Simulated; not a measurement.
Consider CsCl in the CsCl type structure (space group Pm-3m, No. 221; a = 4.205 Å). Axes: x, y, z lie along the cube axes.

Level of theory: PBE (PAW; 420 eV plane waves; no spin-orbit coupling).

Before the change:

- Band gap: 5.01 eV
- Valence-band top at Γ: 0.00, 0.00, 0.00 eV

Modification: a free-standing slab of 5 layers (10 atoms, 2 a layer) is cut normal to [110], with 15 Å of vacuum and the in-plane cell held at bulk.

How does this affect the band gap and valence-band top at Γ?

The band gap decreases by 0.695 eV to 4.31 eV; the valence-band top at Γ (three highest levels, from the VBM) goes from 0.00, 0.00, 0.00 eV to 0.00, 0.00, -0.25 eV.

Whether these cells are dynamically stable was not tested.
